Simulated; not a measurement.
# Defect calculation: Cr on the Mo site in monolayer 1H MoS2

Method: PBE, PAW (plane waves to 420 eV). Cell and caveats: 48-site cell; 3×3×1 Γ-centred k-points; start: the Mo site; no Hubbard U; not converged in cell size.

Neighbours after relaxation, in Å: of the Cr atom: S 2.33, S 2.33, S 2.33, S 2.33, S 2.33, S 2.33.

| charge | moment (μB) | point group | largest move off a lattice site (Å) |
|---|---|---|---|
| 0 | not spin-polarised | D3h | 0.09 |

Point groups are those of the whole cell at tolerances of 0.03 and 0.1 Å ("near" where only the looser one holds); none is given for unsettled states.

All states together cost about 40 core-minutes (a rough figure).
